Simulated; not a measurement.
# Li under a change: uniaxial strain ε_yy = −0.74 %

Consider Li in the bcc (W type) structure (space group Im-3m, No. 229; a = 3.4775 Å). Axes: x, y, z lie along the cube axes.

Modification: uniaxial strain ε_yy = −0.74 %, all other strain components held at zero; the atoms relax in the strained cell.

Level of theory: r2SCAN (PAW, no spin-orbit coupling). Γ-centred 19×19×19 mesh, Fermi–Dirac width 0.05 eV.

- Volume per atom = 20.87 Å³ (base 21.03 Å³)
- Shortest interatomic distance = 3.004 Å (base 3.012 Å)
- Energy relative to the base (free energy F) = 0.0 meV/atom
- Pressure (mean of the normal stresses, compression positive) = 0.1 GPa (base 0.0 GPa)
- Band gap = zero (base zero)
- Stress (xx, yy, zz, yz, xz, xy; compression positive) = (0.1, 0.1, 0.1, 0.0, 0.0, 0.0) GPa (rough)

Final structure:

```xyz
1
Lattice="-1.7387 1.7259 1.7387 1.7387 -1.7259 1.7387 1.7387 1.7259 -1.7387" Properties=species:S:1:pos:R:3 pbc="T T T"
Li     0.0000     0.0000     0.0000
```

Convergence with the k-mesh was not tested, so the small differences between the normal stresses and the tiny strain energy should not be used to derive elastic constants. No phonon test of stability was made.
